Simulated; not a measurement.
System: antifluorite Na2O. Method: LDA (PAW).

Settings: plane-wave cutoff 520 eV, 10×10×10 k mesh, Fermi–Dirac smearing 0.01 eV, scalar-relativistic PAW data made under PBE.

Computed at the level's own relaxed cell.

Task: What does this level give for the band gap, equilibrium lattice constant a, volume per atom, smallest direct gap on the k points sampled and pressure derivative B′ of the bulk modulus?

Result: 
- band gap: 2.19 eV
- equilibrium lattice constant a: 5.405 Å
- volume per atom: 13.16 Å³/atom
- smallest direct gap on the k points sampled: 2.20 eV
- pressure derivative B′ of the bulk modulus: 4.4

Measured, for comparison: lattice constant a 5.55 Å, equilibrium volume per atom 14.25 Å³/atom (room temperature, no zero-point or thermal correction; as tabulated in Shukla et al. (1998), arXiv:cond-mat/9803380). Computed (rounded) less measured: lattice constant a -2.6 %, equilibrium volume per atom -7.6 %.

Computed values are for the static lattice.

The program is a quantum-chemistry and plane-wave code.
